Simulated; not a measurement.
**Step by step: formation energy of the neutral As_Si + V_Si in Si (diamond, Fd-3m)**

This concerns the formation energy of the neutral As_Si + V_Si in Si (diamond, Fd-3m). Reaction: As (R-3m) + 62 Si (diamond) → cell A.

A: a supercell of 64 sites of Si (diamond, Fd-3m) with one empty Si site amid 3 Si and the As; As on a Si site (3 Si at 2.42 Å); the closest two of these centres are 2.1 Å apart; an odd number of electrons; spin state with PBE: no moments.

The program with PAW potentials; structures come from PBE+D3(BJ) relaxations, nuclei static, no net charge. The program runs with its default PAW set. Other levels take these structures. The lattices are those relaxed with PBE+D3(BJ), so at other levels the solids can be strained, which adds to the spread. Larger cells are relaxed from a start prepared with the learned potential CHGNet till forces fall under 0.03 eV/Å, which some starts already meet. The PAW files were made for PBE and serve at the other functionals too. Space groups of crystals are read within 0.01 Å. Mesh and cell size may move defect energies by 0.1 eV or more. Cell A has symmetry R3m within 0.02 Å and got no random move, so less symmetric positions, which may lie lower, weren't tried. The state moves with the level: A has a net moment of 0.2 μB with r2SCAN+D4 and 0.0 μB with PBE. Both come from partly filled levels in this small cell; the isolated neutral pair has one unpaired electron.

Total energies of the cells in eV, at zero smearing width. They compare only within one column; the weights balance every element.

```json
[
 {"cell": "A: Si:As_Si + V_Si", "atoms": "63", "weight": "+1", "r2SCAN+D4": "-44491.22976", "RPBE": "-44470.80081"},
 {"cell": "As (R-3m)", "atoms": "2", "weight": "−1/2", "r2SCAN+D4": "-9729.42209", "RPBE": "-9723.88563"},
 {"cell": "Si (diamond)", "atoms": "64", "weight": "−31/32", "r2SCAN+D4": "-40907.72420", "RPBE": "-40888.98718"}
]
```

r2SCAN+D4: (-44491.22976) − 1/2 × (-9729.42209) − 31/32 × (-40907.72420) = 2.839 eV.

RPBE: (-44470.80081) − 1/2 × (-9723.88563) − 31/32 × (-40888.98718) = 2.348 eV.
